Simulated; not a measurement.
Response to strain in MoTe2

Consider MoTe2 (space group P6_3/mmc, No. 194; a = 3.497 Å, c = 13.696 Å; layered, stacked along the Cartesian z axis). Axes: x lies along a and z along c of the hexagonal cell.

Strains are applied to the cell and any free atomic positions relax.

All numbers come from PBE-D3(BJ), no spin-orbit coupling.

```csv
change,band gap,largest internal atomic displacement,smallest direct gap,volume per atom
base,0.60 eV,–,1.03 eV,24.17 Å³
uniaxial strain ε_zz = +0.60 %,(withheld),–,1.06 eV,24.31 Å³
uniaxial strain ε_zz = +1.20 %,0.67 eV,0.019 Å,1.08 eV,24.46 Å³
uniaxial strain ε_zz = +1.80 %,0.71 eV,0.028 Å,(withheld),24.60 Å³
uniaxial strain ε_zz = +2.40 %,0.72 eV,0.038 Å,1.10 eV,24.75 Å³
uniaxial strain ε_zz = +3.00 %,0.73 eV,0.048 Å,1.10 eV,24.89 Å³
```

Fill in the withheld entries from the trend.


- uniaxial strain ε_zz = +0.60 %, band gap: 0.64 eV
- uniaxial strain ε_zz = +1.80 %, smallest direct gap: 1.09 eV

With Te present, leaving out spin-orbit coupling can change the band edges. No phonon test of stability was made. The program warned that a D3 coordination switch lies within reach, so dispersion energies are less smooth here.
